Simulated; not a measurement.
# The (100) surface of cubic BaZrO3 in its 1x1 cell (cut with top plane Ba + O, bottom plane Ba + O), relaxed from an ideal cut (the real face may reconstruct), outermost plane spacing 2.11 Å in the ideal cut (one of several cuts of this face), with 1 Ba, 1 O a cell over the bulk's ratio

Level of theory: PBE (plane waves to 420 eV, PAW).

Slab: 17 atoms, Ba4O10Zr3, 12.7 Å thick at the start; k 6x6x1, smearing 0.025 eV, dipole-corrected; all atoms relaxed; start symmetry kept, larger cells not searched; no spin, no spin-orbit, no U.

The ionisation potential (bulk valence edge below the top vacuum level) is 4.02 eV and the gap of the slab on its k-mesh comes out as 2.99 eV. The highest filled level below the top vacuum level is 3.90 eV, the energy released by relaxation comes out as 0.22 eV and the cost is about 2.9 core-minutes (a rough figure).
